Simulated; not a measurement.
The parent structure is ZnS in the wurtzite structure (space group P6_3mc, No. 186; a = 3.782 Å, c = 6.208 Å).

It is then changed as follows: Zr takes the place of Zn on all its sites; the structure is relaxed again, without spin polarisation, to a = 3.475 Å, c = 7.994 Å.

Levels (PAW): PBEsol (420 eV, no SOC); r2SCAN (500 eV, without spin-orbit coupling); HSE06 (420 eV, no SOC); PBEsol+SOC (420 eV, with spin-orbit coupling).

One geometry, relaxed with PBEsol, under each level:

```json
[
 {"level": "PBEsol", "band gap": "under 0.05 eV", "lowest conduction level above the VBM at special points": "H 0.21 eV; K 0.44 eV; M 0.62 eV; Γ 0.72 eV", "pressure": "0.00 GPa"},
 {"level": "r2SCAN", "band gap": "under 0.05 eV", "lowest conduction level above the VBM at special points": "H 0.27 eV; K 0.47 eV; M 0.56 eV; Γ 0.71 eV", "pressure": "4.15 GPa"},
 {"level": "HSE06", "band gap": "___", "lowest conduction level above the VBM at special points": "___", "pressure": "–"},
 {"level": "PBEsol+SOC", "band gap": "under 0.05 eV", "lowest conduction level above the VBM at special points": "H 0.18 eV; K 0.37 eV; M 0.60 eV; Γ 0.68 eV", "pressure": "0.00 GPa"}
]
```

Give the withheld HSE06 results.


- HSE06, band gap: 0.32 eV
- HSE06, lowest conduction level above the VBM at special points: H 0.60 eV; K 0.79 eV; M 0.88 eV; Γ 1.17 eV

Higher levels are single points at the geometry relaxed with the first level. The hybrid gap comes from a coarse 8×8×4 SCF mesh plus the semilocal run's edge points and a few special points. The gap and the hybrid levels above the VBM are upper bounds: r2SCAN nearly closes the gap between Γ and M, where the hybrid's mesh is sparse, so the full HSE06 gap could be well below the sampled one. The spin-orbit shifts are approximate. This wurtzite-derived ZrS is a hypothetical phase: it was relaxed in the symmetry of its start and not tested for stability. A zero or small gap at this level can be the functional's error rather than a property of the material.
